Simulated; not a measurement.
Time series of an NVE run of LiF (rock salt), cell Li32F32, begun in the crystal structure [in the run: it stayed crystalline; density 2.45 g/cm³, volume +7 % from the start crystal's]. These are PBE (plane waves, PAW) values and carry that method's errors. Free energies are counted from the first row's. On the run's last frame a denser k-mesh moved the forces by 0.003 eV/Å rms, the static pressure by -0.16 GPa and the free energy by -2 meV/atom, which is about how far such values are converged.

```csv
t (fs),F − F0 (eV),E_kin (eV),P (GPa),gap at the supercell's Γ (eV)
0.0,0.000,2.554,-0.09,8.08
84.0,0.061,2.493,0.15,8.08
168.0,0.047,2.507,-0.06,8.05
252.0,-0.011,2.564,-0.10,8.07
336.0,0.224,2.331,-0.22,8.05
420.0,0.306,2.248,-0.18,7.90
504.0,0.064,2.489,0.07,8.03
588.0,0.255,2.299,0.40,8.10
672.0,0.300,2.255,-0.07,8.03
756.0,0.073,2.481,-0.32,7.91
840.0,0.189,2.365,-0.42,7.98
924.0,0.117,2.437,-0.26,8.07
1008.0,0.180,2.374,-0.06,7.95
1092.0,0.346,2.209,-0.05,7.89
1176.0,0.008,2.546,-0.23,8.07
1260.0,0.046,2.508,-0.06,8.09
1344.0,0.253,2.301,0.27,8.13
1428.0,0.220,2.334,-0.01,7.96
1512.0,0.280,2.274,0.02,8.00
1596.0,-0.112,2.665,-0.06,8.20
1680.0,-0.065,2.619,-0.25,8.15
1764.0,0.110,2.444,0.24,8.15
1848.0,0.297,2.258,-0.25,7.80
1932.0,0.254,2.300,0.03,8.00
2016.0,0.208,2.345,-0.10,8.04
2100.0,0.214,2.340,-0.17,8.10
2184.0,0.220,2.333,0.12,8.09
2268.0,0.212,2.342,-0.23,7.87
2352.0,0.266,2.288,-0.06,8.04
2436.0,0.167,2.386,-0.13,7.96
2520.0,0.102,2.452,-0.21,8.02
2604.0,0.007,2.547,0.11,8.11
2688.0,0.008,2.546,-0.08,8.16
2772.0,-0.016,2.569,-0.02,8.03
2856.0,0.225,2.328,-0.03,7.92
2940.0,0.129,2.424,0.06,8.09
3024.0,0.374,2.180,0.03,8.01
3108.0,0.003,2.551,-0.14,8.17
3192.0,0.237,2.317,0.18,7.95
3276.0,0.151,2.402,-0.25,7.88
3360.0,0.379,2.175,-0.06,7.96
3444.0,0.428,2.126,0.10,8.08
3528.0,0.242,2.312,0.10,8.08
3612.0,0.005,2.548,-0.10,8.05
3696.0,-0.128,2.681,-0.24,8.16
3780.0,0.226,2.328,0.01,8.01
3864.0,0.221,2.333,-0.06,8.05
3948.0,0.445,2.109,0.25,7.95
4032.0,0.294,2.260,-0.17,8.06
4116.0,0.015,2.538,-0.15,8.13
4200.0,0.297,2.257,0.13,8.06
```

Question: Estimate the mean temperature and pressure of the run and judge its energy conservation.

Answer: With 3N − 3 = 189 degrees of freedom, T = 2⟨E_kin⟩/((3N − 3)k_B) = 294 K over all steps; mean pressure -0.06 ± 0.02 GPa; F + E_kin drifts by 0.00 meV/atom per ps, negligible against the kinetic energy of 37 meV/atom. The gap at the supercell's Γ point averages 8.01 eV.
